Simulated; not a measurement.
A structure of (MgSe)6/(CdSe)6 zinc blende (001) superlattice on InP (MgSe and CdSe held in this type, which need not be the stable form) off equilibrium:

```
CELL_PARAMETERS angstrom
      4.21475     0.00000     0.00000
      0.00000     4.21475     0.00000
      0.00000     0.00000    37.21244
ATOMIC_POSITIONS crystal
  Mg 0.00000 0.00000 0.00000
  Se 0.50000 0.00000 0.04047
  Mg 0.50000 0.50000 0.08094
  Se 0.00000 0.50000 0.12141
  Mg 0.00000 0.00000 0.16187
  Se 0.50000 0.00000 0.20234
  Mg 0.50000 0.50000 0.24281
  Se 0.00000 0.50000 0.28328
  Mg 0.00000 0.00000 0.32375
  Se 0.50000 0.00000 0.36422
  Mg 0.50000 0.50000 0.40468
  Se 0.00000 0.50000 0.44515
  Cd 0.00000 0.00000 0.48802
  Se 0.50000 0.00000 0.53088
  Cd 0.50000 0.50000 0.57375
  Se 0.00000 0.50000 0.61661
  Cd 0.00000 0.00000 0.65948
  Se 0.50000 0.00000 0.70234
  Cd 0.50000 0.50000 0.74521
  Se 0.00000 0.50000 0.78807
  Cd 0.00000 0.00000 0.83094
  Se 0.50000 0.00000 0.87380
  Cd 0.50000 0.50000 0.91667
  Se 0.00000 0.50000 0.95953
```

Method: PBE (plane waves to 420 eV, PAW). Scalar-relativistic, without spin–orbit coupling. Its k-point mesh 6×6×1, Fermi–Dirac width 0.01 eV.

Q: What forces act on the atoms (eV/Å, in the order given), and what is the pressure?

A: 
```json
[
 {"atom": "Mg1", "Fx": "0.000", "Fy": "0.000", "Fz": "-0.039"},
 {"atom": "Se2", "Fx": "0.000", "Fy": "0.000", "Fz": "-0.001"},
 {"atom": "Mg3", "Fx": "0.000", "Fy": "0.000", "Fz": "0.001"},
 {"atom": "Se4", "Fx": "0.000", "Fy": "0.000", "Fz": "0.000"},
 {"atom": "Mg5", "Fx": "0.000", "Fy": "0.000", "Fz": "0.000"},
 {"atom": "Se6", "Fx": "0.000", "Fy": "0.000", "Fz": "0.000"},
 {"atom": "Mg7", "Fx": "0.000", "Fy": "0.000", "Fz": "0.000"},
 {"atom": "Se8", "Fx": "0.000", "Fy": "0.000", "Fz": "0.000"},
 {"atom": "Mg9", "Fx": "0.000", "Fy": "0.000", "Fz": "-0.001"},
 {"atom": "Se10", "Fx": "0.000", "Fy": "0.000", "Fz": "0.001"},
 {"atom": "Mg11", "Fx": "0.000", "Fy": "0.000", "Fz": "0.039"},
 {"atom": "Se12", "Fx": "0.000", "Fy": "0.000", "Fz": "-0.196"},
 {"atom": "Cd13", "Fx": "0.000", "Fy": "0.000", "Fz": "0.015"},
 {"atom": "Se14", "Fx": "0.000", "Fy": "0.000", "Fz": "0.001"},
 {"atom": "Cd15", "Fx": "0.000", "Fy": "0.000", "Fz": "-0.001"},
 {"atom": "Se16", "Fx": "0.000", "Fy": "0.000", "Fz": "-0.001"},
 {"atom": "Cd17", "Fx": "0.000", "Fy": "0.000", "Fz": "0.000"},
 {"atom": "Se18", "Fx": "0.000", "Fy": "0.000", "Fz": "0.000"},
 {"atom": "Cd19", "Fx": "0.000", "Fy": "0.000", "Fz": "0.000"},
 {"atom": "Se20", "Fx": "0.000", "Fy": "0.000", "Fz": "0.001"},
 {"atom": "Cd21", "Fx": "0.000", "Fy": "0.000", "Fz": "0.001"},
 {"atom": "Se22", "Fx": "0.000", "Fy": "0.000", "Fz": "-0.001"},
 {"atom": "Cd23", "Fx": "0.000", "Fy": "0.000", "Fz": "-0.015"},
 {"atom": "Se24", "Fx": "0.000", "Fy": "0.000", "Fz": "0.196"}
]
```

Pressure: 1.33 GPa.
